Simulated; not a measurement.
The parent structure is SnS₂ in the rutile structure (space group P4_2/mnm, No. 136; a = 6.071 Å, c = 3.787 Å; a hypothetical phase, not in the database extracts checked).

Calculations: PBEsol (PAW; 420 eV plane waves; no SOC), earlier PAW set.

One change was made to it. Results:

| quantity | base | after |
|---|---|---|
| band gap | zero | zero |
| density | 4.35 g/cm³ | 12.61 g/cm³ |
| c/a ratio | 0.624 | 0.806 |

Task: Name the change that was made.
A. S → Pt
B. Sn → Ge
C. Sn → Si

Result: A, S → Pt. For comparison, the density in the other runs: Sn → Ge gives 3.88 g/cm³; Sn → Si gives 2.98 g/cm³.

No phonon test of stability was made. As relaxed here, SnPt2, GeS2 and SiS2 are hypothetical phases, not in the database extracts checked. The final runs are not spin-polarised. SnPt2 changed shape or symmetry markedly on relaxing and may have left the parent's structure type. Gaps under 0.05 eV, about the width of the smearing, are given as zero. A zero or small gap of SnS2, GeS2 and SiS2 can be the functional's error rather than a property of the material.
